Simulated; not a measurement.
NbN (P-6m2, No. 187) was calculated with r²SCAN0 (PAW).

Settings: plane-wave cutoff 520 eV, 9×9×8 k mesh (along the axes of the cell as run), Fermi–Dirac smearing 0.01 eV, no spin polarisation, scalar-relativistic PAW data made under PBE.

Computed at the level's own relaxed cell.

**Question.** Predict the equilibrium lattice constant a and lattice parameter c.

**Answer.** 
* **equilibrium lattice constant a**: 2.933 Å
* **lattice parameter c**: 2.860 Å

Note: the run has no spin polarisation, so it can have missed a magnetic state.

The computed numbers hold no vibrational or temperature effects.

The result took very roughly 13 core-minutes.
